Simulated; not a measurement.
Starting structure for the (112) surface of tetragonal MoSi2 in its 1x1 cell (cut with top plane Si, bottom plane Si), outermost plane spacing 0.67 Å in the ideal cut (one of several cuts of this face), with 2 Si a cell over the bulk's ratio.

```xyz
17
Lattice="4.5463 0.0000 0.0000 0.0000 4.5496 0.0000 0.0000 0.0000 27.0000" Properties=species:S:1:pos:R:3 pbc="T T T"
Si     3.4225     2.2748     8.2408
Si     2.2621     0.0000     8.9114
Mo     1.1382     2.2748     9.5609
Si     0.0144     0.0000    10.2104
Si     3.4003     2.2748    10.8810
Mo     2.2764     0.0000    11.5304
Si     1.1526     2.2748    12.1799
Si     4.5385     0.0000    12.8505
Mo     3.4146     2.2748    13.5000
Si     2.2908     0.0000    14.1495
Si     1.1304     2.2748    14.8201
Mo     0.0065     0.0000    15.4696
Si     3.4290     2.2748    16.1190
Si     2.2686     0.0000    16.7896
Mo     1.1447     2.2748    17.4391
Si     0.0209     0.0000    18.0886
Si     3.4068     2.2748    18.7592
```

Level of theory: PBE (plane waves to 420 eV, PAW).

Model: 17-atom slab, Mo5Si12, 10.5 Å thick at the start, 8x8x1 mesh, Fermi-Dirac 0.1 eV, dipole correction, all atoms relaxed; held to the start's symmetry, so lower structures may exist; no spin, no spin-orbit, no U.

Problem. Which atoms move most when this structure relaxes, how far, and what energy is gained?

Solution. the energy falls by 0.41 eV. Moves over a fifth of the largest (Å, atoms counted from 1):

```csv
atom,Δx,Δy,Δz
Si1,0.07,0.00,0.22
Si17,-0.07,0.00,-0.22
Si4,-0.01,0.00,-0.18
Si14,0.01,0.00,0.18
Si5,0.04,0.00,0.06
Si13,-0.04,0.00,-0.06
Mo3,0.04,0.00,0.05
Mo15,-0.04,0.00,-0.05
```

Path of the relaxation:

```
step  E − E_final (eV)  largest force component (eV/Å)
----  ----------------  ------------------------------
1                0.413                           0.949
2                0.079                           0.617
3                0.015                           0.317
5                0.000                           0.022
6                0.000                           0.008
```
